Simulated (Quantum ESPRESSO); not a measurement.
Input and output of a self-consistent single point for MnS (P3m1, 4 atoms in the cell) (Quantum ESPRESSO).

Method: LDA (PZ), GBRV 1.5 ultrasoft (LDA) pseudopotentials (plane waves; Quantum ESPRESSO).

```
CELL_PARAMETERS angstrom
      3.97335     0.00000     0.00000
     -1.98667     3.44102     0.00000
      0.00000     0.00000     6.37424
ATOMIC_POSITIONS crystal
  Mn 0.33333 0.66667 0.00668
  Mn 0.66667 0.33333 0.49886
  S  0.66667 0.33333 0.12615
  S  0.33333 0.66667 0.62614
```
Moments meant for the start (each program seeds them in its own way; μB, in the order of the atoms Mn Mn S S): 4.0 4.0 0.0 0.0.

Reference input (self-consistent single point, DFT, LDA (PZ), plane waves, GBRV 1.5 ultrasoft (LDA) pseudopotentials): ecutwfc = 50 Ry; ecutrho = 400 Ry; occupations = smearing; smearing = fd; degauss = 0.0073499 Ry; nspin = 2; potentials = {Mn: mn_lda_v1.5.uspp.F.UPF, S: s_lda_v1.4.uspp.F.UPF}; K_POINTS = automatic 5 5 3 0 0 0; conv_thr = 1e-11 Ry; mixing_beta = 0.4. This run's input differs from it in these lines:

```diff
@@ -15,4 +15,4 @@
  occupations = 'smearing',
- smearing = 'fd',
- degauss = 0.0073499,
+ smearing = 'cold',
+ degauss = 0.073499,
  nspin = 2,
@@ -33,3 +33,3 @@
 K_POINTS automatic
-5 5 3  0 0 0
+8 8 5  0 0 0
 CELL_PARAMETERS angstrom
```

Output, abridged:

```
     Self-consistent Calculation

     iteration #  1     ecut=    50.00 Ry     beta= 0.40

     total energy              =    -470.06240897 Ry
     estimated scf accuracy    <       1.34818836 Ry

     total magnetization       =     7.61 Bohr mag/cell
     absolute magnetization    =     7.71 Bohr mag/cell

     iteration #  2     ecut=    50.00 Ry     beta= 0.40

     total energy              =    -470.29655350 Ry
     estimated scf accuracy    <       1.45120641 Ry

     total magnetization       =     6.32 Bohr mag/cell
     absolute magnetization    =     6.72 Bohr mag/cell

     iteration #  3     ecut=    50.00 Ry     beta= 0.40

   [... lines left out ...]

     iteration # 39     ecut=    50.00 Ry     beta= 0.40

     total energy              =    -470.56673214 Ry
     estimated scf accuracy    <          1.1E-11 Ry

     total magnetization       =     7.92 Bohr mag/cell
     absolute magnetization    =     7.97 Bohr mag/cell

     iteration # 40     ecut=    50.00 Ry     beta= 0.40

     Magnetic moment per site  (integrated on atomic sphere of radius R)
     atom   1 (R=0.247)  charge= 12.9100  magn=  3.4710
     atom   2 (R=0.247)  charge= 12.9087  magn=  3.4805
     atom   3 (R=0.247)  charge=  4.0104  magn= -0.0069
     atom   4 (R=0.247)  charge=  3.9943  magn= -0.0073
     End of self-consistent calculation

     the Fermi energy is     7.2012 ev

!    total energy              =    -470.56673214 Ry
     estimated scf accuracy    <          6.9E-13 Ry
     smearing contrib. (-TS)   =      -0.01010586 Ry
     internal energy E=F+TS    =    -470.55662628 Ry

     total magnetization       =     7.92 Bohr mag/cell
     absolute magnetization    =     7.97 Bohr mag/cell

     convergence has been achieved in  40 iterations

     Forces acting on atoms (cartesian axes, Ry/au):

     atom    1 type  1   force =     0.00000000    0.00000000   -0.00639019
     atom    2 type  1   force =     0.00000000    0.00000000    0.00212927
     atom    3 type  2   force =     0.00000000    0.00000000    0.00074656
     atom    4 type  2   force =     0.00000000   -0.00000000    0.00351436

     Total force =     0.007634     Total SCF correction =     0.000001

          total   stress  (Ry/bohr**3)                   (kbar)     P=     -106.26
  -0.00071474   0.00000000   0.00000000         -105.14        0.00        0.00
   0.00000000  -0.00071474   0.00000000            0.00     -105.14        0.00
   0.00000000   0.00000000  -0.00073758            0.00        0.00     -108.50

   JOB DONE.
```

The run converged in 40 iterations. Against the reference run the free energy falls by 25.5 meV/atom, the pressure goes from -11.08 to -10.63 GPa, the largest force goes from 0.148 to 0.164 eV/Å and the size of the net moment moves little (1.95 to 1.98 μB/atom).

The starting cell comes from a database of computed structures (which also holds hypothetical and non-ambient phases and stackings), without a prior relaxation at this level. Its lattice was rescaled by up to half a per cent. One atom was moved a little off its site on purpose. The structure is of the wurtzite type, not the stable rock-salt phase. Both runs are ferromagnetic, while real MnS is an antiferromagnet, and their net moment is well below that of high-spin Mn²⁺. Other magnetic states were not searched systematically, so this need not be the lowest one at this level. With a pressure of about -11 GPa the cell is away from its equilibrium volume at this level.

Cost on one core of a shared machine: roughly 10 min.
